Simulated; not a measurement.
Reference: LiNbO$_{3}$ (R-3c), PBEsol, rigid bands (plane waves, PAW, scalar-relativistic); axes and stresses refer to this cell.

```
CELL_PARAMETERS angstrom
      2.59121     1.49603     4.54910
     -2.59121     1.49603     4.54910
      0.00000    -2.99207     4.54910
ATOMIC_POSITIONS crystal
  Li 0.25000 0.25000 0.25000
  Li 0.75000 0.75000 0.75000
  Nb 0.50000 0.50000 0.50000
  Nb 0.00000 0.00000 0.00000
  O  0.12961 0.37039 0.75000
  O  0.87039 0.62961 0.25000
  O  0.75000 0.12961 0.37039
  O  0.25000 0.87039 0.62961
  O  0.37039 0.75000 0.12961
  O  0.62961 0.25000 0.87039
```

The electron mass along z comes out as 0.47 mₑ. The band gap is 2.55 eV. The hole mass along x comes out as 2.8 mₑ.

Question: Change: spin-orbit coupling switched on. What happens to electron mass along z, band gap, hole mass along x?

Answer: electron mass along z moves little, to 0.48 mₑ; band gap moves little, to 2.55 eV; hole mass along x moves little, to 2.9 mₑ.

Masses are for dilute carriers at 300 K, harmonic means over directions unless an axis is named. Spin-orbit coupling is left out unless a row names it. 

LiNbO3 (R-3c) is not the form stable at room temperature and pressure; it is a metastable, high-pressure, high- or low-temperature or hypothetical form.
